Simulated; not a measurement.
A structure of Al 7H (hcchhch) (a stacking that need not occur in nature) off equilibrium:

```
CELL_PARAMETERS angstrom
      2.85810     0.00000     0.00000
     -1.42905     2.47518     0.00000
      0.00000     0.00000    16.33538
ATOMIC_POSITIONS crystal
  Al 0.00000 0.00000 0.00000
  Al 0.66667 0.33333 0.14286
  Al 0.33333 0.66667 0.28571
  Al 0.00000 0.00000 0.42857
  Al 0.33333 0.66667 0.57143
  Al 0.00000 0.00000 0.71429
  Al 0.66667 0.33333 0.85714
```

The numbers are results of PBE (plane waves to 420 eV, PAW), not measurements. No spin–orbit coupling. Its k-point mesh 21×21×3, Fermi–Dirac width 0.05 eV.

What forces act on the atoms (eV/Å, in the order given), and what is the pressure?


| atom | Fx | Fy | Fz |
|---|---|---|---|
| Al1 | 0.000 | 0.000 | 0.041 |
| Al2 | 0.000 | 0.000 | 0.065 |
| Al3 | 0.000 | 0.000 | -0.065 |
| Al4 | 0.000 | 0.000 | -0.041 |
| Al5 | 0.000 | 0.000 | 0.062 |
| Al6 | 0.000 | 0.000 | 0.000 |
| Al7 | 0.000 | 0.000 | -0.062 |

Pressure: 0.42 GPa.
